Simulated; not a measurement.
The reference is SiS2 (space group I-42d, No. 122; a = 5.555 Å, c = 8.696 Å). Axes: x, y, z lie along a, b, c of the conventional cell.

Calculations: unnamed code, r2SCAN, PAW, cutoff 500 eV, scalar-relativistic without spin-orbit coupling.

Strains are applied to the cell and any free atomic positions relax; under biaxial strain the out-of-plane vector relaxes too.

One change was made to it. Results:

```tsv
quantity	base	after
electron mass	0.38 mₑ along c, 0.61 mₑ across (at Γ)	0.63 mₑ along x, 0.67 mₑ along y, 0.37 mₑ along z (at Γ)
shortest interatomic distance	2.138 Å	2.130 Å
energy relative to the base (free energy F)	0 meV/atom	+4.1 meV/atom
```

Problem. Name the change that was made.
A. strain tensor (xx, yy, zz, yz, xz, xy) = (+2.14, −0.37, −2.02, +1.33, −0.10, +0.53) %
B. uniaxial strain ε_yy = +0.69 %
C. biaxial strain −1.71 %, plane normal [001], relaxed out of plane

Solution. A, strain tensor (xx, yy, zz, yz, xz, xy) = (+2.14, −0.37, −2.02, +1.33, −0.10, +0.53) %. For comparison, the electron mass in the other runs: uniaxial strain ε_yy = +0.69 % gives 0.38 mₑ along z, 0.62 mₑ across (at Γ); biaxial strain −1.71 %, plane normal [001], relaxed out of plane gives 0.39 mₑ out of plane, 0.55 mₑ in plane (at Γ).

The levels and masses belong to the bands next to the band gap. Masses are band curvatures over ±0.01 Å⁻¹ around the edge. Stability against distortions was not tested.
